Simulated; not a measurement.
## HfO2: energy against volume

HfO2 (fluorite, Fm-3m, 11.038 Å³/atom at rest, cube axes along x, y and z) under an equal strain ε along all three axes. PBE in a plane-wave DFT program (PAW, default set), 420 eV, 11×11×11 Γ-centred mesh, Fermi-Dirac smearing 0.05 eV; ions are relaxed within the symmetry of each cell.

Here V stands for volume and E for E less E0.

```
volume (Å³/atom)  E less E0 (meV/atom)  pressure (GPa)
----------------  --------------------  --------------
10.389                           32.58           16.93
10.549                           18.04           12.27
10.711                            7.86            7.90
10.874                            1.95            3.82
11.038                            0.00            0.00
11.205                            1.88           -3.56
11.373                            7.38           -6.88
11.543                           16.28           -9.99
11.714                           28.58          -12.89
12.062                               ?               ?
```

Task: Fit E against V with the third-order Birch-Murnaghan form, a cubic in V^(-2/3), and predict the withheld value at V = 12.062.

Result: With u = V^(-2/3) - 0.202, the rows have u = 0.008031, 0.005902, 0.003801, 0.001739, -0.000284, -0.002294, -0.004265, -0.006211, -0.008121. Least squares gives E = 0.043 + 278.55·u + 468221·u² + 189885·u³. Residuals (row less fit): 0.003, 0.004, -0.017, 0.006, -0.002, 0.014, 0.023, -0.050, 0.021; standard error 0.028 (degrees of freedom: 5). Its minimum lies at u = -0.000298, so V0 = (0.201702)^(-3/2) = 11.04. There d²E/du² = 936100 and d³E/du³ = 1139000, so B0 = (4/9) × 11.04^(-7/3) × 936100 × 0.160218 = 246 GPa (the last factor turns the table's units into GPa). At the withheld row, u = -0.011869, so E = 0.043 + 278.55 × (-0.011869) + 468221 × (-0.011869)² + 189885 × (-0.011869)³ = 62.379 meV/atom. The calculation gives 62.41 meV/atom, 0.031 meV/atom above the prediction. The row lies outside the fitted rows, so this is an extrapolation. From the scatter of the fitted rows alone, a prediction at this place has a standard error of 0.114 meV/atom, so the miss is 0.3 times that.

The primitive cell can neither tilt nor turn polar against its symmetry, as such crystals can under strain. Other structures, which can take over under pressure, weren't tried. HfO2 is here the high-temperature cubic form, which is unstable at 0 K; the monoclinic form is the stable one. Rows are the converged runs of the series near zero and its far end; series whose fitted rows scatter by over a few per cent of the range, as at a crossing or softening among them, aren't shown in this form.
